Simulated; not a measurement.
Start of a relaxation of (Ru,Os) alloy cell OsRu7 (hexagonal close-packed start), prepared with a machine-learned potential:

```yaml
crystal:
  lattice:
    - [-0.00019, -4.74570, -4.31728]
    - [0.00019, 4.74570, -4.31728]
    - [5.47957, 0.00022, 4.31728]
  atoms:
    - { symbol: Ru, position: [0.58257, 0.41601, 0.25011] }
    - { symbol: Ru, position: [0.20908, 0.54254, 0.00001] }
    - { symbol: Ru, position: [0.70746, 0.04093, 0.00001] }
    - { symbol: Ru, position: [0.33473, 0.16793, 0.75006] }
    - { symbol: Ru, position: [0.45852, 0.79167, 0.49996] }
    - { symbol: Ru, position: [0.95829, 0.29143, 0.49996] }
    - { symbol: Ru, position: [0.08410, 0.91754, 0.25011] }
    - { symbol: Ru, position: [0.83213, 0.66533, 0.75006] }
    - { symbol: Os, position: [0.54161, 0.20860, 0.50020] }
    - { symbol: Ru, position: [0.16824, 0.33379, 0.25203] }
    - { symbol: Ru, position: [0.66604, 0.83319, 0.24923] }
    - { symbol: Ru, position: [0.29234, 0.95820, 0.00054] }
    - { symbol: Os, position: [0.41621, 0.58306, 0.74927] }
    - { symbol: Ru, position: [0.91562, 0.08375, 0.74937] }
    - { symbol: Ru, position: [0.04268, 0.70829, 0.50097] }
    - { symbol: Ru, position: [0.79037, 0.45776, 0.99813] }
```

Level of theory: PBE (plane waves to 420 eV, PAW). No spin–orbit coupling; the runs are not spin-polarised. Its k-point mesh 6×6×6, Fermi–Dirac width 0.05 eV.

Held fixed: nothing of the cell; free forces relaxed under 0.03 eV/Å.

### Question
What does it relax into, and how much energy is released?

### Answer
The energy falls by 0.053 eV, and the end has space group Cm, which the start had and the run cannot lower.

```yaml
crystal:
  lattice:
    - [-0.00004, -4.72071, -4.29993]
    - [0.00004, 4.72071, -4.29993]
    - [5.45058, 0.00005, 4.29993]
  atoms:
    - { symbol: Ru, position: [0.58320, 0.41615, 0.24964] }
    - { symbol: Ru, position: [0.20883, 0.54179, 0.00034] }
    - { symbol: Ru, position: [0.70855, 0.04150, 0.00034] }
    - { symbol: Ru, position: [0.33370, 0.16742, 0.75032] }
    - { symbol: Ru, position: [0.45811, 0.79184, 0.49967] }
    - { symbol: Ru, position: [0.95783, 0.29156, 0.49967] }
    - { symbol: Ru, position: [0.08349, 0.91645, 0.24964] }
    - { symbol: Ru, position: [0.83290, 0.66662, 0.75032] }
    - { symbol: Os, position: [0.54110, 0.20856, 0.49966] }
    - { symbol: Ru, position: [0.16709, 0.33310, 0.25019] }
    - { symbol: Ru, position: [0.66656, 0.83288, 0.24944] }
    - { symbol: Ru, position: [0.29228, 0.95814, 0.00041] }
    - { symbol: Os, position: [0.41643, 0.58369, 0.75012] }
    - { symbol: Ru, position: [0.91645, 0.08378, 0.75023] }
    - { symbol: Ru, position: [0.04156, 0.70842, 0.49998] }
    - { symbol: Ru, position: [0.79191, 0.45811, 0.00002] }
```
